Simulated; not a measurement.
ZnCu2SnS4, response to strain

Consider ZnCu2SnS4 (space group I-4, No. 82; a = 5.3175 Å, c = 10.6431 Å). Axes: x, y, z lie along a, b, c of the conventional cell.

Strains are applied to the cell and any free atomic positions relax; under biaxial strain the out-of-plane vector relaxes too.

All numbers come from Kohn–Sham DFT with the LDA functional, run with PAW and 420 eV plane waves, no SOC.

| biaxial strain, plane normal [001], relaxed out of plane (%) | out-of-plane strain (%) |
|---|---|
| -3 | 3.85 |
| -2.25 | 2.88 |
| -1.5 | ? |
| -0.75 | 0.96 |
| 0 | 0.00 |

### Question
Fit ε⊥ = −νε + γε² (strains in %) to the rows shown and predict the withheld row.

### Answer
Least squares on the printed values gives ν = 1.28 (the biaxial Poisson response) and γ = 0.003 (largest residual 0.00 %); this predicts 1.92 %, and the run gives 1.92 %, in agreement.

Stability against distortions was not tested. All final runs are without spin polarisation.
